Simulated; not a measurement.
L1₂ (Cu3Au-type) Pd3Y (model structure): lattice constant a by level of theory

No measured value is used here.

```
level (code)           value (Å)
---------------------  ---------
LDA               4.016
PBE               4.128
PBEsol                ?
PBE-D3(BJ)        4.069
PBE-D4            4.088
rVV10                 ?
r²SCAN            4.095
r²SCAN-D4             ?
r²SCAN+rVV10      4.075
```

Problem. Complete the blanks.

Solution. 
- PBEsol, value (Å): 4.057
- rVV10, value (Å): 4.155
- r²SCAN-D4, value (Å): 4.083

The crystal itself was run without spin with LDA, PBE, PBEsol, PBE-D3(BJ), PBE-D4, rVV10, r²SCAN, r²SCAN-D4, r²SCAN+rVV10; a magnetic state was not tried in these runs. The program's density-functional and Hartree–Fock values are scalar-relativistic unless marked +SOC, with PAW data made under PBE.

A model structure was made by putting elements into a prototype or built by hand; here it ended with the formula and space group of a phase in our tables.
